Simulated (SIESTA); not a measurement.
# A short convergence ladder for Li2ZrN2 (P-3m1, 5 atoms in the cell)

```
Li2ZrN2
1.0
    3.28815     0.00000     0.00000
   -1.64407     2.84762     0.00000
    0.00000     0.00000     5.45011
Li Zr N
2 1 2
Direct
  0.66667   0.33333   0.38357
  0.33333   0.66667   0.61643
  0.00000   0.00000   0.00000
  0.66667   0.33333   0.77690
  0.33333   0.66667   0.22310
```

Base method: LDA PW92, numerical atomic orbitals DZP, PseudoDojo LDA standard norm-conserving potentials (rewritten from UPF to PSML) run with SIESTA 5.4.2.

Base settings: XC.functional = LDA; XC.authors = PW92; potentials = PseudoDojo LDA standard; PAO.BasisSize = DZP; PAO.EnergyShift = 0.01 Ry; MeshCutoff = 300 Ry; kgrid.MonkhorstPack = 4 4 2; OccupationFunction = FD; ElectronicTemperature = 20 meV; PAO.Polarization.NonPerturbative = true.

Core times come from one kind of shared machine, to one figure; runs under 30 s give none.

**The force threshold of a relaxation**

On Li₂ZrN₂ (P3m1, 5 atoms in the cell): one atom moved by 0.15 angstrom.

In this ladder: MD.TypeOfRun = CG; MD.Steps = 40.

The mesh stays at the base's, so the ladder's end is converged at best in this setting alone.

Only quantities that move along the ladder and can be compared are tabulated; the gap is left out on so coarse a mesh.

```csv
MD.MaxForceTol,free energy less the last step's (meV/atom),largest force left (eV/Å),relaxation steps,core time / last (rough)
0.2 eV/Ang,0.09,0.0803,5,0.2
0.1 eV/Ang,0.09,0.0803,5,0.2
0.05 eV/Ang,0.03,0.0067,7,0.2
0.03 eV/Ang,0.03,0.0067,7,0.3
0.02 eV/Ang,0.03,0.0067,7,0.4
0.01 eV/Ang,0.03,0.0067,7,0.3
0.005 eV/Ang,0.00,0.0049,24,0.8
0.002 eV/Ang,0.00,0.0019,35,1
```

Coarsest MD.MaxForceTol that holds the free energy within 0.05 meV/atom of the last step, with all finer ones: 0.05 eV/Ang, at about 0.2 of the last step's time; the step before is off by 0.09 meV/atom.

Coarsest MD.MaxForceTol that holds the largest force left within 0.02 eV/Å of the last step, with all finer ones: 0.05 eV/Ang, at about 0.2 of the last step's time; the step before is off by 0.078 eV/Å.

On the base run: the starting cell comes from a database of computed structures (which also holds hypothetical and non-ambient phases and stackings), without a prior relaxation at this level. Its lattice was rescaled by up to half a per cent. Values carry the incompleteness of an atom-centred basis. In the base run, with a pressure of about -7 GPa the cell is away from its equilibrium volume at this level.

Left out of this page: 1 run of the series failed or unconverged.
